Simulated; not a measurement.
**Al2Au with two functionals, uniaxial stress, 2 GPa tension along z**

Consider Al$_{2}$Au (space group Fm-3m, No. 225; a = 6.0611 Å; relaxed with 0.1 eV smearing). Axes: x, y, z lie along the cube axes.

(Cell as relaxed with PBE.)

Levels (PAW): PBE (420 eV, spin-orbit coupling left out); PBEsol (420 eV, scalar-relativistic without spin-orbit coupling).

Each level relaxes its own structure.

```csv
base,PBE,PBEsol
volume per atom,18.56 Å³,18.03 Å³
lattice parameter a,6.061 Å,6.003 Å
band gap,zero,zero
```

The change: uniaxial stress, 2 GPa tension along z; all other stress components relax to zero.

| quantity | PBE | PBEsol |
|---|---|---|
| shortest interatomic distance | 2.631 Å | 2.605 Å |
| strain response (xx, yy, zz) | (−1.19, −1.19, +3.08) % | (−1.04, −1.04, +2.72) % |

PBE's shortest interatomic distance lies 0.026 Å above PBEsol's (1.0 %). Neither level is exact; PBEsol is the comparison here, not a measurement.

Stability under load was not tested beyond the relaxation.
